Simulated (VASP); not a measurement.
# Au: stress against strain

Au (fcc, Fm-3m, 17.927 Å³/atom and stress up to 0.16 GPa in the relaxed cell, cube axes along x, y and z) under a strain ε along a cube axis (axis z), the other axes held. PBE in VASP (plane waves, PAW), 480 eV, 18×18×18 Γ-centred mesh, Methfessel-Paxton smearing 0.10 eV. Against the start cell, which lies near the measured one, the relaxed cell differs by 5.6 % in volume; the values below rest on it. Stress is positive for a compressed cell.

Here s stands for strain and y for stress zz.

```csv
strain (%),stress zz (GPa)
-1.50,2.71
-1.00,1.83
-0.50,0.98
0.00,0.16
0.50,-0.64
1.00,-1.42
1.50,-2.17
3.00,?
```

Taking a straight line for y over the 7 complete rows: Means: s 0, y 0.207. About the means, the sum of products is -11.380 and the sum of squares of s is 7.0000; the slope is their ratio. Least squares gives y = 0.207 - 1.6257·s. Residuals (row less fit): 0.064, -0.003, -0.040, -0.047, -0.034, -0.001, 0.062; standard error 0.051 (degrees of freedom: 5). The slope gives the elastic constant C11 = about 160 GPa.

### Question
Predict the withheld y at s = 3.00 from the fit, and compare with the calculation.

### Answer
y = 0.207 - 1.6257 × 3.0 = -4.670 GPa. The calculation gives -4.23 GPa, 0.440 GPa above the prediction (6.3 % of the range of y with this row counted in). The row lies outside the fitted rows, so this is an extrapolation. From the scatter of the fitted rows alone, a prediction at this place has a standard error of 0.079 GPa, so the miss is 5.6 times that.

A polynomial of degree 2 through the 12 other runs of the series gives -4.25 there, so most of the miss is curvature that the fit leaves out. In a metal these values are sensitive to mesh and smearing; energies are taken to zero smearing, stresses follow the free energy. Spin-orbit coupling is left out, which can shift these values for the heavy elements here. Rows are the converged runs of the series near zero and its far end; series whose fitted rows scatter by over a few per cent of the range, as at a crossing or softening among them, aren't shown in this form, nor equations of state whose B0' disagrees with the runs' pressures. Most that stay on the fit to the last digits aren't either.
